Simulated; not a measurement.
Cell and atoms of molten Ti₃₀O₅₇: The frame is taken from the liquid, at a set temperature of 2600 K (mean kinetic temperature of the stretch 2363 K), run with the CHGNet potential and a short-range wall. O atoms were pushed apart under 1.9 Å during the dynamics, to hinder bonds among them. The volume is set by the preparation, not predicted. It is a model cell: composition and starting density were chosen by hand, and all elements were melted together. Formal charges leave 6 electrons over. Levels lie close to the Fermi energy in this frame, and no moments were tried. The stretch lasted under a few ps.

```yaml
crystal:
  lattice:
    - [10.05433, 0.00000, 0.00000]
    - [0.00000, 10.05433, 0.00000]
    - [0.00000, 0.00000, 10.05433]
  atoms:
    - { symbol: Ti, position: [0.13899, 0.68651, 0.54528] }
    - { symbol: Ti, position: [0.25899, 0.71821, 0.79770] }
    - { symbol: Ti, position: [0.30882, 0.88935, 0.37336] }
    - { symbol: Ti, position: [0.06453, 0.38816, 0.36586] }
    - { symbol: Ti, position: [0.56299, 0.35682, 0.57219] }
    - { symbol: Ti, position: [0.49409, 0.09538, 0.16473] }
    - { symbol: Ti, position: [0.71329, 0.03227, 0.65085] }
    - { symbol: Ti, position: [0.22838, 0.09563, 0.76213] }
    - { symbol: Ti, position: [0.90342, 0.38106, 0.73044] }
    - { symbol: Ti, position: [0.48817, 0.91763, 0.81972] }
    - { symbol: Ti, position: [0.27972, 0.51468, 0.14750] }
    - { symbol: Ti, position: [0.13029, 0.16381, 0.14481] }
    - { symbol: Ti, position: [0.56596, 0.40313, 0.23572] }
    - { symbol: Ti, position: [0.43397, 0.11093, 0.44184] }
    - { symbol: Ti, position: [0.82315, 0.51091, 0.50449] }
    - { symbol: Ti, position: [0.93513, 0.87538, 0.44260] }
    - { symbol: Ti, position: [0.25691, 0.91620, 0.03510] }
    - { symbol: Ti, position: [0.53238, 0.72307, 0.16263] }
    - { symbol: Ti, position: [0.43200, 0.29353, 0.84579] }
    - { symbol: Ti, position: [0.82915, 0.50548, 0.03791] }
    - { symbol: Ti, position: [0.14169, 0.38629, 0.86295] }
    - { symbol: Ti, position: [0.49735, 0.72936, 0.55079] }
    - { symbol: Ti, position: [0.85134, 0.03958, 0.27209] }
    - { symbol: Ti, position: [0.24140, 0.38972, 0.55876] }
    - { symbol: Ti, position: [0.96190, 0.72682, 0.84912] }
    - { symbol: Ti, position: [0.74272, 0.25589, 0.03029] }
    - { symbol: Ti, position: [0.66222, 0.61644, 0.77444] }
    - { symbol: Ti, position: [0.77742, 0.90945, 0.95361] }
    - { symbol: Ti, position: [0.99287, 0.66934, 0.23433] }
    - { symbol: Ti, position: [0.96694, 0.11762, 0.58503] }
    - { symbol: O, position: [0.45921, 0.75892, 0.38584] }
    - { symbol: O, position: [0.74533, 0.44481, 0.89118] }
    - { symbol: O, position: [0.27817, 0.30005, 0.72767] }
    - { symbol: O, position: [0.72845, 0.75930, 0.84355] }
    - { symbol: O, position: [0.59733, 0.18041, 0.54350] }
    - { symbol: O, position: [0.39953, 0.45141, 0.26311] }
    - { symbol: O, position: [0.17772, 0.51998, 0.44778] }
    - { symbol: O, position: [0.93841, 0.85699, 0.23386] }
    - { symbol: O, position: [0.29546, 0.77568, 0.55550] }
    - { symbol: O, position: [0.73585, 0.05472, 0.07373] }
    - { symbol: O, position: [0.42590, 0.51990, 0.54881] }
    - { symbol: O, position: [0.89128, 0.54090, 0.32008] }
    - { symbol: O, position: [0.74754, 0.39953, 0.63094] }
    - { symbol: O, position: [0.28939, 0.39324, 0.96034] }
    - { symbol: O, position: [0.29932, 0.90973, 0.76576] }
    - { symbol: O, position: [0.61864, 0.42940, 0.39894] }
    - { symbol: O, position: [0.40103, 0.11321, 0.80355] }
    - { symbol: O, position: [0.66359, 0.63880, 0.60454] }
    - { symbol: O, position: [0.12530, 0.52835, 0.23045] }
    - { symbol: O, position: [0.16005, 0.30446, 0.24504] }
    - { symbol: O, position: [0.82898, 0.17613, 0.69072] }
    - { symbol: O, position: [0.95270, 0.16603, 0.10667] }
    - { symbol: O, position: [0.29323, 0.04996, 0.48752] }
    - { symbol: O, position: [0.85173, 0.69585, 0.49554] }
    - { symbol: O, position: [0.15279, 0.00451, 0.20254] }
    - { symbol: O, position: [0.19364, 0.09354, 0.96738] }
    - { symbol: O, position: [0.07935, 0.73671, 0.38913] }
    - { symbol: O, position: [0.86685, 0.68103, 0.09610] }
    - { symbol: O, position: [0.45027, 0.98972, 0.99695] }
    - { symbol: O, position: [0.64280, 0.19836, 0.21649] }
    - { symbol: O, position: [0.54435, 0.25824, 0.99691] }
    - { symbol: O, position: [0.47140, 0.73304, 0.76184] }
    - { symbol: O, position: [0.39519, 0.65566, 0.09002] }
    - { symbol: O, position: [0.67003, 0.00624, 0.84478] }
    - { symbol: O, position: [0.21676, 0.54522, 0.74823] }
    - { symbol: O, position: [0.59911, 0.81130, 0.02680] }
    - { symbol: O, position: [0.53214, 0.40688, 0.78195] }
    - { symbol: O, position: [0.56994, 0.91730, 0.62372] }
    - { symbol: O, position: [0.62235, 0.54225, 0.12448] }
    - { symbol: O, position: [0.03168, 0.27338, 0.77998] }
    - { symbol: O, position: [0.39958, 0.20972, 0.25595] }
    - { symbol: O, position: [0.94068, 0.89970, 0.88210] }
    - { symbol: O, position: [0.87155, 0.57858, 0.74655] }
    - { symbol: O, position: [0.05833, 0.72810, 0.70449] }
    - { symbol: O, position: [0.39111, 0.28295, 0.53107] }
    - { symbol: O, position: [0.02129, 0.04345, 0.41316] }
    - { symbol: O, position: [0.13382, 0.70291, 0.94280] }
    - { symbol: O, position: [0.12999, 0.26687, 0.48907] }
    - { symbol: O, position: [0.99031, 0.48828, 0.56363] }
    - { symbol: O, position: [0.10443, 0.03880, 0.65504] }
    - { symbol: O, position: [0.91382, 0.28791, 0.42013] }
    - { symbol: O, position: [0.86852, 0.93785, 0.60210] }
    - { symbol: O, position: [0.79344, 0.37144, 0.16884] }
    - { symbol: O, position: [0.01085, 0.46977, 0.94783] }
    - { symbol: O, position: [0.29495, 0.84240, 0.19279] }
    - { symbol: O, position: [0.77175, 0.93892, 0.40322] }
    - { symbol: O, position: [0.46764, 0.94790, 0.30616] }
```

Level of theory: PBE, scalar-relativistic without spin-orbit coupling (plane waves to 420 eV, PAW). Sampling: the zone centre alone; Fermi-Dirac width 0.1 eV; no spin polarisation. One k-point is coarse where levels lie close to the Fermi energy, as here: forces can move by some tenths of an eV/Å on a denser mesh.

### Question
What static pressure (without the ions' kinetic part) does the frame have on this sampling and cutoff?

### Answer
5.69 GPa

### Question
Give the DFT forces beside those of the CHGNet potential, and the mean absolute difference of the components.

### Answer

```json
[
 {"atom": "Ti1", "Fx": "0.16", "Fy": "-3.89", "Fz": "0.63", "Fx CHGNet": "-0.05", "Fy CHGNet": "-3.59", "Fz CHGNet": "0.26"},
 {"atom": "Ti2", "Fx": "-0.15", "Fy": "-0.28", "Fz": "0.03", "Fx CHGNet": "-0.81", "Fy CHGNet": "-0.87", "Fz CHGNet": "0.13"},
 {"atom": "Ti3", "Fx": "-1.08", "Fy": "-1.69", "Fz": "-0.52", "Fx CHGNet": "-1.15", "Fy CHGNet": "-2.06", "Fz CHGNet": "-0.69"},
 {"atom": "Ti4", "Fx": "-4.96", "Fy": "0.09", "Fz": "0.48", "Fx CHGNet": "-5.03", "Fy CHGNet": "0.12", "Fz CHGNet": "0.48"},
 {"atom": "Ti5", "Fx": "-0.96", "Fy": "3.14", "Fz": "-0.63", "Fx CHGNet": "-1.60", "Fy CHGNet": "3.46", "Fz CHGNet": "-0.27"},
 {"atom": "Ti6", "Fx": "2.21", "Fy": "-0.20", "Fz": "-1.63", "Fx CHGNet": "2.01", "Fy CHGNet": "-0.18", "Fz CHGNet": "-1.43"},
 {"atom": "Ti7", "Fx": "-0.59", "Fy": "-0.18", "Fz": "-0.22", "Fx CHGNet": "-0.65", "Fy CHGNet": "-0.09", "Fz CHGNet": "-0.21"},
 {"atom": "Ti8", "Fx": "-0.12", "Fy": "0.37", "Fz": "2.60", "Fx CHGNet": "0.19", "Fy CHGNet": "1.09", "Fz CHGNet": "3.40"},
 {"atom": "Ti9", "Fx": "-3.18", "Fy": "3.22", "Fz": "-0.16", "Fx CHGNet": "-3.07", "Fy CHGNet": "3.75", "Fz CHGNet": "-0.32"},
 {"atom": "Ti10", "Fx": "-0.36", "Fy": "0.65", "Fz": "0.87", "Fx CHGNet": "0.21", "Fy CHGNet": "1.20", "Fz CHGNet": "0.59"},
 {"atom": "Ti11", "Fx": "1.64", "Fy": "-1.36", "Fz": "-1.66", "Fx CHGNet": "1.50", "Fy CHGNet": "-1.30", "Fz CHGNet": "-1.56"},
 {"atom": "Ti12", "Fx": "-2.03", "Fy": "-1.26", "Fz": "-3.04", "Fx CHGNet": "-2.35", "Fy CHGNet": "-1.19", "Fz CHGNet": "-3.24"},
 {"atom": "Ti13", "Fx": "2.83", "Fy": "-2.19", "Fz": "-1.03", "Fx CHGNet": "2.32", "Fy CHGNet": "-2.12", "Fz CHGNet": "-1.30"},
 {"atom": "Ti14", "Fx": "5.33", "Fy": "4.08", "Fz": "-1.89", "Fx CHGNet": "5.66", "Fy CHGNet": "4.57", "Fz CHGNet": "-2.18"},
 {"atom": "Ti15", "Fx": "0.60", "Fy": "3.64", "Fz": "-2.74", "Fx CHGNet": "0.43", "Fy CHGNet": "3.73", "Fz CHGNet": "-2.96"},
 {"atom": "Ti16", "Fx": "0.19", "Fy": "-3.47", "Fz": "-0.35", "Fx CHGNet": "0.73", "Fy CHGNet": "-4.61", "Fz CHGNet": "-0.27"},
 {"atom": "Ti17", "Fx": "0.20", "Fy": "1.05", "Fz": "-0.15", "Fx CHGNet": "0.14", "Fy CHGNet": "1.05", "Fz CHGNet": "0.33"},
 {"atom": "Ti18", "Fx": "1.50", "Fy": "-0.20", "Fz": "-0.27", "Fx CHGNet": "1.89", "Fy CHGNet": "0.11", "Fz CHGNet": "0.05"},
 {"atom": "Ti19", "Fx": "-1.63", "Fy": "-0.80", "Fz": "3.92", "Fx CHGNet": "-2.50", "Fy CHGNet": "-1.67", "Fz CHGNet": "3.68"},
 {"atom": "Ti20", "Fx": "0.04", "Fy": "0.53", "Fz": "1.99", "Fx CHGNet": "0.64", "Fy CHGNet": "0.86", "Fz CHGNet": "1.96"},
 {"atom": "Ti21", "Fx": "2.43", "Fy": "3.45", "Fz": "-0.60", "Fx CHGNet": "2.13", "Fy CHGNet": "3.46", "Fz CHGNet": "-0.93"},
 {"atom": "Ti22", "Fx": "-0.36", "Fy": "-2.32", "Fz": "2.11", "Fx CHGNet": "-0.44", "Fy CHGNet": "-2.61", "Fz CHGNet": "2.30"},
 {"atom": "Ti23", "Fx": "0.83", "Fy": "0.29", "Fz": "-2.18", "Fx CHGNet": "0.52", "Fy CHGNet": "0.82", "Fz CHGNet": "-2.76"},
 {"atom": "Ti24", "Fx": "3.03", "Fy": "0.64", "Fz": "2.08", "Fx CHGNet": "3.40", "Fy CHGNet": "0.93", "Fz CHGNet": "2.34"},
 {"atom": "Ti25", "Fx": "0.13", "Fy": "-3.03", "Fz": "0.17", "Fx CHGNet": "0.07", "Fy CHGNet": "-3.27", "Fz CHGNet": "0.98"},
 {"atom": "Ti26", "Fx": "-1.52", "Fy": "-2.85", "Fz": "2.70", "Fx CHGNet": "-1.51", "Fy CHGNet": "-2.65", "Fz CHGNet": "2.66"},
 {"atom": "Ti27", "Fx": "0.42", "Fy": "-2.79", "Fz": "0.64", "Fx CHGNet": "0.77", "Fy CHGNet": "-2.68", "Fz CHGNet": "1.23"},
 {"atom": "Ti28", "Fx": "-2.30", "Fy": "0.92", "Fz": "2.29", "Fx CHGNet": "-2.38", "Fy CHGNet": "0.62", "Fz CHGNet": "2.41"},
 {"atom": "Ti29", "Fx": "-2.31", "Fy": "-0.46", "Fz": "0.41", "Fx CHGNet": "-2.49", "Fy CHGNet": "-0.18", "Fz CHGNet": "0.41"},
 {"atom": "Ti30", "Fx": "1.04", "Fy": "1.68", "Fz": "-2.85", "Fx CHGNet": "0.76", "Fy CHGNet": "2.13", "Fz CHGNet": "-3.34"},
 {"atom": "O31", "Fx": "0.80", "Fy": "-2.35", "Fz": "-1.47", "Fx CHGNet": "0.69", "Fy CHGNet": "-2.79", "Fz CHGNet": "-2.04"},
 {"atom": "O32", "Fx": "0.28", "Fy": "-1.63", "Fz": "1.18", "Fx CHGNet": "0.26", "Fy CHGNet": "-1.21", "Fz CHGNet": "0.64"},
 {"atom": "O33", "Fx": "-2.21", "Fy": "-0.85", "Fz": "1.26", "Fx CHGNet": "-2.41", "Fy CHGNet": "-1.03", "Fz CHGNet": "1.28"},
 {"atom": "O34", "Fx": "1.65", "Fy": "0.47", "Fz": "0.27", "Fx CHGNet": "1.33", "Fy CHGNet": "0.02", "Fz CHGNet": "-0.39"},
 {"atom": "O35", "Fx": "0.85", "Fy": "-2.25", "Fz": "0.49", "Fx CHGNet": "1.21", "Fy CHGNet": "-2.56", "Fz CHGNet": "0.30"},
 {"atom": "O36", "Fx": "-2.15", "Fy": "1.31", "Fz": "-0.56", "Fx CHGNet": "-2.17", "Fy CHGNet": "1.41", "Fz CHGNet": "-0.61"},
 {"atom": "O37", "Fx": "1.70", "Fy": "0.64", "Fz": "0.87", "Fx CHGNet": "1.60", "Fy CHGNet": "1.09", "Fz CHGNet": "1.21"},
 {"atom": "O38", "Fx": "-0.96", "Fy": "1.85", "Fz": "0.80", "Fx CHGNet": "-0.92", "Fy CHGNet": "1.91", "Fz CHGNet": "1.16"},
 {"atom": "O39", "Fx": "-0.17", "Fy": "0.09", "Fz": "-0.37", "Fx CHGNet": "-0.15", "Fy CHGNet": "0.24", "Fz CHGNet": "-0.19"},
 {"atom": "O40", "Fx": "1.10", "Fy": "-1.73", "Fz": "-0.04", "Fx CHGNet": "0.97", "Fy CHGNet": "-1.31", "Fz CHGNet": "0.43"},
 {"atom": "O41", "Fx": "0.80", "Fy": "0.37", "Fz": "0.76", "Fx CHGNet": "0.85", "Fy CHGNet": "0.37", "Fz CHGNet": "0.93"},
 {"atom": "O42", "Fx": "1.49", "Fy": "0.21", "Fz": "-0.95", "Fx CHGNet": "1.28", "Fy CHGNet": "0.02", "Fz CHGNet": "-0.87"},
 {"atom": "O43", "Fx": "-1.78", "Fy": "-1.09", "Fz": "-0.22", "Fx CHGNet": "-1.80", "Fy CHGNet": "-1.25", "Fz CHGNet": "-0.26"},
 {"atom": "O44", "Fx": "1.67", "Fy": "0.03", "Fz": "3.06", "Fx CHGNet": "1.98", "Fy CHGNet": "0.03", "Fz CHGNet": "3.15"},
 {"atom": "O45", "Fx": "-1.01", "Fy": "0.09", "Fz": "1.43", "Fx CHGNet": "-0.84", "Fy CHGNet": "-0.49", "Fz CHGNet": "1.56"},
 {"atom": "O46", "Fx": "1.16", "Fy": "0.05", "Fz": "1.31", "Fx CHGNet": "1.51", "Fy CHGNet": "0.01", "Fz CHGNet": "1.75"},
 {"atom": "O47", "Fx": "3.56", "Fy": "-0.21", "Fz": "-1.42", "Fx CHGNet": "3.81", "Fy CHGNet": "-0.38", "Fz CHGNet": "-1.70"},
 {"atom": "O48", "Fx": "-1.71", "Fy": "0.44", "Fz": "-1.40", "Fx CHGNet": "-1.71", "Fy CHGNet": "0.34", "Fz CHGNet": "-1.44"},
 {"atom": "O49", "Fx": "-0.55", "Fy": "2.54", "Fz": "-2.11", "Fx CHGNet": "-0.39", "Fy CHGNet": "2.25", "Fz CHGNet": "-2.37"},
 {"atom": "O50", "Fx": "1.35", "Fy": "0.00", "Fz": "-0.93", "Fx CHGNet": "1.45", "Fy CHGNet": "0.12", "Fz CHGNet": "-0.64"},
 {"atom": "O51", "Fx": "-0.77", "Fy": "0.43", "Fz": "0.60", "Fx CHGNet": "-0.69", "Fy CHGNet": "0.17", "Fz CHGNet": "0.50"},
 {"atom": "O52", "Fx": "0.17", "Fy": "0.11", "Fz": "0.70", "Fx CHGNet": "0.03", "Fy CHGNet": "0.07", "Fz CHGNet": "0.72"},
 {"atom": "O53", "Fx": "-3.63", "Fy": "-2.77", "Fz": "0.95", "Fx CHGNet": "-4.32", "Fy CHGNet": "-3.03", "Fz CHGNet": "1.24"},
 {"atom": "O54", "Fx": "0.93", "Fy": "0.68", "Fz": "-0.46", "Fx CHGNet": "0.95", "Fy CHGNet": "0.76", "Fz CHGNet": "-0.50"},
 {"atom": "O55", "Fx": "0.64", "Fy": "-0.16", "Fz": "0.53", "Fx CHGNet": "1.08", "Fy CHGNet": "-0.22", "Fz CHGNet": "0.37"},
 {"atom": "O56", "Fx": "0.16", "Fy": "-0.12", "Fz": "-0.90", "Fx CHGNet": "0.03", "Fy CHGNet": "-0.14", "Fz CHGNet": "-1.18"},
 {"atom": "O57", "Fx": "0.98", "Fy": "2.42", "Fz": "-0.29", "Fx CHGNet": "0.66", "Fy CHGNet": "2.27", "Fz CHGNet": "-0.24"},
 {"atom": "O58", "Fx": "0.21", "Fy": "-0.74", "Fz": "-2.45", "Fx CHGNet": "0.04", "Fy CHGNet": "-1.27", "Fz CHGNet": "-2.68"},
 {"atom": "O59", "Fx": "-2.39", "Fy": "-0.50", "Fz": "1.60", "Fx CHGNet": "-2.23", "Fy CHGNet": "-0.75", "Fz CHGNet": "1.66"},
 {"atom": "O60", "Fx": "-0.22", "Fy": "0.84", "Fz": "0.92", "Fx CHGNet": "-0.04", "Fy CHGNet": "0.39", "Fz CHGNet": "0.83"},
 {"atom": "O61", "Fx": "0.67", "Fy": "-0.16", "Fz": "0.55", "Fx CHGNet": "0.97", "Fy CHGNet": "-0.27", "Fz CHGNet": "0.78"},
 {"atom": "O62", "Fx": "-0.40", "Fy": "-1.32", "Fz": "0.79", "Fx CHGNet": "-0.41", "Fy CHGNet": "-1.07", "Fz CHGNet": "1.08"},
 {"atom": "O63", "Fx": "-2.36", "Fy": "-1.56", "Fz": "-1.23", "Fx CHGNet": "-2.78", "Fy CHGNet": "-1.64", "Fz CHGNet": "-1.04"},
 {"atom": "O64", "Fx": "-0.05", "Fy": "0.94", "Fz": "-2.43", "Fx CHGNet": "-0.38", "Fy CHGNet": "0.63", "Fz CHGNet": "-2.76"},
 {"atom": "O65", "Fx": "-0.19", "Fy": "-1.01", "Fz": "-0.63", "Fx CHGNet": "-0.03", "Fy CHGNet": "-0.79", "Fz CHGNet": "-0.97"},
 {"atom": "O66", "Fx": "0.36", "Fy": "-0.45", "Fz": "1.78", "Fx CHGNet": "0.40", "Fy CHGNet": "-0.28", "Fz CHGNet": "1.64"},
 {"atom": "O67", "Fx": "1.65", "Fy": "1.94", "Fz": "-3.18", "Fx CHGNet": "2.38", "Fy CHGNet": "3.08", "Fz CHGNet": "-3.77"},
 {"atom": "O68", "Fx": "-1.12", "Fy": "-0.37", "Fz": "-0.30", "Fx CHGNet": "-0.96", "Fy CHGNet": "-0.42", "Fz CHGNet": "-0.19"},
 {"atom": "O69", "Fx": "-0.19", "Fy": "1.50", "Fz": "0.83", "Fx CHGNet": "-0.10", "Fy CHGNet": "1.43", "Fz CHGNet": "0.59"},
 {"atom": "O70", "Fx": "0.90", "Fy": "-3.15", "Fz": "-0.59", "Fx CHGNet": "1.22", "Fy CHGNet": "-3.74", "Fz CHGNet": "-0.60"},
 {"atom": "O71", "Fx": "-0.48", "Fy": "-1.34", "Fz": "0.80", "Fx CHGNet": "-0.62", "Fy CHGNet": "-1.54", "Fz CHGNet": "1.01"},
 {"atom": "O72", "Fx": "0.21", "Fy": "1.28", "Fz": "0.61", "Fx CHGNet": "0.53", "Fy CHGNet": "1.54", "Fz CHGNet": "0.30"},
 {"atom": "O73", "Fx": "-0.60", "Fy": "0.81", "Fz": "1.55", "Fx CHGNet": "-0.85", "Fy CHGNet": "0.61", "Fz CHGNet": "1.71"},
 {"atom": "O74", "Fx": "1.45", "Fy": "2.08", "Fz": "-1.25", "Fx CHGNet": "1.75", "Fy CHGNet": "2.08", "Fz CHGNet": "-1.66"},
 {"atom": "O75", "Fx": "0.66", "Fy": "-0.96", "Fz": "-1.78", "Fx CHGNet": "0.64", "Fy CHGNet": "-0.73", "Fz CHGNet": "-1.98"},
 {"atom": "O76", "Fx": "-2.16", "Fy": "-0.77", "Fz": "-0.35", "Fx CHGNet": "-2.37", "Fy CHGNet": "-0.66", "Fz CHGNet": "-0.33"},
 {"atom": "O77", "Fx": "0.90", "Fy": "1.82", "Fz": "0.54", "Fx CHGNet": "0.99", "Fy CHGNet": "2.07", "Fz CHGNet": "0.28"},
 {"atom": "O78", "Fx": "1.71", "Fy": "0.28", "Fz": "1.88", "Fx CHGNet": "1.54", "Fy CHGNet": "-0.44", "Fz CHGNet": "2.26"},
 {"atom": "O79", "Fx": "-0.04", "Fy": "-1.67", "Fz": "1.83", "Fx CHGNet": "0.85", "Fy CHGNet": "-1.90", "Fz CHGNet": "1.85"},
 {"atom": "O80", "Fx": "-0.28", "Fy": "-1.09", "Fz": "0.11", "Fx CHGNet": "-0.41", "Fy CHGNet": "-1.16", "Fz CHGNet": "-0.01"},
 {"atom": "O81", "Fx": "-0.91", "Fy": "-0.12", "Fz": "-0.18", "Fx CHGNet": "-1.04", "Fy CHGNet": "0.09", "Fz CHGNet": "0.21"},
 {"atom": "O82", "Fx": "-0.19", "Fy": "1.94", "Fz": "2.69", "Fx CHGNet": "-0.10", "Fy CHGNet": "2.16", "Fz CHGNet": "3.35"},
 {"atom": "O83", "Fx": "-0.01", "Fy": "0.24", "Fz": "-3.18", "Fx CHGNet": "0.07", "Fy CHGNet": "0.49", "Fz CHGNet": "-3.10"},
 {"atom": "O84", "Fx": "-1.56", "Fy": "0.07", "Fz": "0.74", "Fx CHGNet": "-2.13", "Fy CHGNet": "0.16", "Fz CHGNet": "1.16"},
 {"atom": "O85", "Fx": "0.15", "Fy": "-1.61", "Fz": "-0.33", "Fx CHGNet": "-0.05", "Fy CHGNet": "-1.74", "Fz CHGNet": "-0.21"},
 {"atom": "O86", "Fx": "-2.58", "Fy": "2.33", "Fz": "-2.60", "Fx CHGNet": "-2.76", "Fy CHGNet": "2.09", "Fz CHGNet": "-2.75"},
 {"atom": "O87", "Fx": "1.42", "Fy": "5.40", "Fz": "-0.84", "Fx CHGNet": "2.23", "Fy CHGNet": "6.07", "Fz CHGNet": "-1.20"}
]
```
(forces in eV/Å)
Mean absolute difference 0.253 eV/Å against an r.m.s. DFT component of 1.62 eV/Å.
